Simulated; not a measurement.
## Cohesive energy of NbAs (I4₁md, No. 109; start mp-2059) at several levels of theory

No measured value is used here.

| level (code) | value (eV/atom) | cell (Å³/atom) |
|---|---|---|
| LDA | 7.02 | 16.83 |
| PBE | (withheld) | 17.72 |
| PBEsol | 6.31 | 17.14 |
| PBE-D3(BJ) | 6.31 | 17.09 |
| r²SCAN | 5.44 | 17.58 |

**Question.** Some entries are withheld; supply them.

**Answer.** 
- PBE, value (eV/atom): 5.67

LDA, PBE, PBEsol, PBE-D3(BJ), r²SCAN: the run has no spin polarisation, so it can have missed a magnetic state. LDA, PBE, PBEsol, PBE-D3(BJ), r²SCAN: the relaxation could not lower the start's symmetry, so the cell can be a saddle point above a distorted one. PBEsol: the free atom's electronic state is in doubt. Each level is taken at its own relaxed cell. Cutoffs differ between the levels. The program's density-functional and Hartree–Fock values are scalar-relativistic unless marked +SOC, with PAW data made under PBE.

A start named mp-… is a Materials Project structure, which can be a computed phase never made.
